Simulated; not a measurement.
## cubic LaAlO3 (0 0 1) on silicon (0 0 1) (film strained to the substrate, faces as cut)

A periodic stack without vacuum, cubic LaAlO3 (0 0 1) on silicon (0 0 1) (film strained to the substrate, faces as cut): substrate slab Si12, film La3Al3O9, surface cells [[1, 0], [1, 1]] and [[0, 1], [-1, 0]], film strained by +1.5 and +1.5 %, faces Si/Si and AlO/LaO as cut (like faces can put a slab off its formula).

The start was prepared with a machine-learned potential, and the result is one local minimum, with the in-plane cell held and forces under 0.04 eV/Å; the film can end far from its bulk form.

Level of theory: PBE (plane waves to 420 eV, PAW). No spin–orbit coupling; PBE gaps are too small against experiment. Its k-point mesh 6×6×1, Fermi–Dirac width 0.05 eV.

* **interface area**: 15.0 Å²
* **period**: 29.11 Å
* **gaps between the outermost planes at the two interfaces**: 1.72 and 2.87 Å
* **La–Si contacts across the interfaces within 1.22 times the sum of covalent radii**: 2, mean 3.48 Å
* **O–Si contacts across the interfaces within 1.22 times the sum of covalent radii**: 1, mean 1.77 Å
* **Al–Si contacts across the interfaces within 1.22 times the sum of covalent radii**: 1, mean 2.55 Å
* **two interfaces**: unlike, so that offsets are their mean
* **spin-polarised check at this geometry**: falls back to no moment
* **slope of the mean potential energy in the substrate**: -4.0 MV/cm × e

```
CELL_PARAMETERS angstrom
      3.86754     0.00154    -0.06010
      0.00029     3.86652     0.10510
     -1.41653     2.72297    29.21851
ATOMIC_POSITIONS crystal
  Si 0.81501 0.99870 0.09664
  Si 0.29264 0.00239 0.05065
  Si 0.36246 0.41411 0.19069
  Si 0.83968 0.45446 0.14386
  Si 0.90908 0.82781 0.28450
  Si 0.38621 0.87127 0.23754
  Si 0.45540 0.24085 0.37827
  Si 0.93257 0.28531 0.33138
  Si 0.00134 0.64292 0.47207
  Si 0.47852 0.69891 0.42519
  Si 0.54519 0.18530 0.56149
  Si 0.02491 0.09884 0.51970
  La 0.11018 0.97745 0.69205
  Al 0.57963 0.53648 0.62984
  O  0.08180 0.52165 0.63451
  O  0.57483 0.02831 0.62071
  O  0.61031 0.47200 0.69258
  La 0.17325 0.85483 0.82228
  Al 0.64208 0.41406 0.75766
  O  0.14232 0.41203 0.75791
  O  0.64126 0.91520 0.75589
  O  0.67399 0.35579 0.82206
  La 0.23457 0.66856 0.95153
  Al 0.70497 0.28874 0.88731
  O  0.20514 0.29072 0.88664
  O  0.70431 0.79769 0.88624
  O  0.73871 0.27489 0.95221
```
